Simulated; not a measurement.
**Worked sum: formation energy of the neutral Be_N in AlN (wurtzite, P6₃mc)**

We look at the formation energy of the neutral Be_N in AlN (wurtzite, P6₃mc). Reaction: Be (hcp) + 36 AlN (wurtzite) → cell A + 1/2 N2 (gas).

A: a supercell of 72 sites of AlN (wurtzite, P6₃mc) with Be on a N site (4 Al at 2.12–2.16 Å); an odd number of electrons; spin state with PBE: net moment 3.0 μB a cell.

Method: PAW, neutral cells at 0 K with nuclei at rest, on structures from PBE. The program runs with its default PAW set. Other levels take these structures. The lattices are those relaxed with PBE, so at other levels the solids can be strained, which adds to the spread. Larger cells are relaxed from a start prepared with the learned potential CHGNet, on a coarser mesh till forces fall under 0.03 eV/Å, which some starts already meet. A dispersion term (D3(BJ), or D4 for r2SCAN) was computed beside these levels and is taken off wherever the name lacks it. The PAW files were made for PBE and serve at the other functionals too. Space groups of crystals are read within 0.01 Å. Spin states are those reached from the starting moments, not proven ground states. Mesh and cell size may move defect energies by 0.1 eV or more. The value holds for the reservoirs listed; other chemical potentials shift it. Cell A has symmetry P3m1 within 0.02 Å and got no random move, so less symmetric positions, which may lie lower, weren't tried.

Total energies of the cells in eV, at zero smearing width. They compare only within one column; the weights balance every element.

| cell | atoms | weight | PBE | LDA |
|---|---|---|---|---|
| A: AlN:Be_N | 72 | +1 | -32972.76547 | -31739.15888 |
| Be (hcp) | 2 | −1/2 | -185.52910 | -176.45726 |
| AlN (wurtzite) | 72 | −1 | -33273.14154 | -32034.03699 |
| N2 (gas) | 2 | +1/2 | -768.02626 | -747.14618 |

PBE: (-32972.76547) − 1/2 × (-185.52910) − (-33273.14154) + 1/2 × (-768.02626) = 9.127 eV.

LDA: (-31739.15888) − 1/2 × (-176.45726) − (-32034.03699) + 1/2 × (-747.14618) = 9.534 eV.

What follows from the PBE value: The value above is the N-rich limit, with N2 (gas) as reservoir. The host forms with -1.37 eV/atom at this level, so before it gives way to its other element Δμ(N) can go down to -1.37 × 2 = -2.74 eV (other compounds may narrow the range). The defect releases 1 N, so the N-poor limit is 9.13 + 1 × (-2.74) = 6.39 eV.
